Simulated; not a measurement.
## A computed series for AlN: alloy series

The reference is AlN in the zinc blende structure (space group F-43m, No. 216; a = 4.3695 Å).

The other end (x = 1) is GaN in the zinc blende structure (space group F-43m, No. 216): 11.38 Å³/atom, gap 2.17 eV; this end may not be an ambient phase.

Ga replaces a fraction x of Al; each row is one arrangement (x, atoms in the cell, starting space group or random), fully relaxed.

Computed with plane-wave PAW DFT at the r2SCAN level (unnamed code 500 eV), no SOC, earlier PAW set.

```json
[
 {"Ga fraction x": "0", "band gap (eV)": "3.93"},
 {"Ga fraction x": "0.25 (R3m, 8 atoms)", "band gap (eV)": "?"},
 {"Ga fraction x": "0.667 (I-4m2, 6 atoms)", "band gap (eV)": "2.93"},
 {"Ga fraction x": "0.667 (P3m1, 6 atoms)", "band gap (eV)": "2.81"},
 {"Ga fraction x": "0.75 (R3m, 8 atoms)", "band gap (eV)": "2.62"},
 {"Ga fraction x": "0.75 (Cm, 8 atoms)", "band gap (eV)": "2.72"},
 {"Ga fraction x": "1", "band gap (eV)": "2.17"}
]
```

Problem. Fit E_g(x) = (1 − x) E_g(0) + x E_g(1) − b x(1 − x) with the ends held to the rows shown and predict the withheld row.

Solution. Least squares on the printed values gives b = -0.43 eV, against 3.49 eV from the straight line alone (largest residual 0.08 eV); this predicts 3.57 eV, and the run gives 3.54 eV, 0.03 lower. The negative b is not the bowing of one band edge: zinc blende AlN has an indirect gap, with its conduction-band minimum at X (its direct gap at Γ is 4.84 eV), while GaN's gap is direct at Γ, so the curve joins two different conduction-band minima.

Each cell is one ordered arrangement of few atoms, which overstates ordering effects compared with a random alloy. Whether these cells are dynamically stable was not tested. This is not the structure that AlN has at room temperature and ambient pressure. This is not the structure that GaN has at room temperature and ambient pressure.
